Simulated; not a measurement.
Start of a relaxation of fcc Au (0 0 1) on zinc-blende InP (0 0 1) (film strained to the substrate, faces as cut), prepared with a machine-learned potential:

```xyz
23
Lattice="4.2144 0.0000 -0.0002 0.0000 4.2144 -0.0036 0.3510 1.7298 28.6677" Properties=species:S:1:pos:R:3 pbc="T T T"
In     4.1444     4.0394     5.2819
In     2.0455     1.7757     2.3401
In     4.1758     4.0880    11.2393
In     2.0440     1.9868     8.2627
In     2.1130     1.9506    14.1830
P      4.1658     1.9161     3.8254
P      2.3363     3.9251     0.7797
P      4.1548     1.9848     9.7489
P      2.0403     4.0862     6.7696
P      4.1798     1.6655    15.6914
P      2.0731     4.0391    12.6799
Au     2.8517     2.9208    19.5191
Au     0.7544     5.0377    19.5047
Au     0.7314     3.1638    17.3872
Au     2.8017     5.0449    17.5037
Au     2.8526     2.8807    23.6064
Au     0.7513     4.9874    23.6020
Au     0.7498     2.8853    21.5573
Au     2.8611     4.9868    21.5560
Au     2.7780     3.0640    27.5344
Au     0.6184     5.3747    28.2008
Au     0.7080     2.9018    25.6227
Au     2.8523     5.0364    25.6254
```

The numbers are results of PBE (plane waves to 420 eV, PAW), not measurements. No spin–orbit coupling; the runs are not spin-polarised. Its k-point mesh 7×7×1, Fermi–Dirac width 0.05 eV.

Held fixed: cell quantities a, b, gamma; free forces relaxed under 0.04 eV/Å.

Question: What does it relax into, and how much energy is released?

Answer: The energy falls by 0.422 eV, and the end has space group P1.

```xyz
23
Lattice="4.2143 0.0000 -0.0088 0.0000 4.2142 0.0325 0.2924 1.9752 28.4653" Properties=species:S:1:pos:R:3 pbc="T T T"
In     4.4276     3.6921     5.2345
In     2.3171     1.5966     2.2432
In     4.4373     3.6451    11.2010
In     2.3262     1.5622     8.2059
In     2.3597     1.5129    14.1699
P      4.4266     1.5949     3.7239
P      2.3139     3.7190     0.6763
P      4.4367     1.5499     9.6931
P      2.3233     3.6809     6.7307
P      4.4659     1.5055    15.7456
P      2.3357     3.6324    12.6984
Au     2.5239     3.5707    19.4274
Au     0.4122     5.6788    19.4124
Au     0.4145     3.6019    16.9813
Au     2.4784     5.6947    17.5107
Au     2.5484     3.5266    23.4805
Au     0.4469     5.6426    23.4656
Au     0.4270     3.5544    21.4415
Au     2.5410     5.6552    21.4540
Au     2.5736     3.5140    27.4067
Au     0.4909     5.5759    27.9570
Au     0.4549     3.5143    25.4817
Au     2.5627     5.6191    25.5170
```
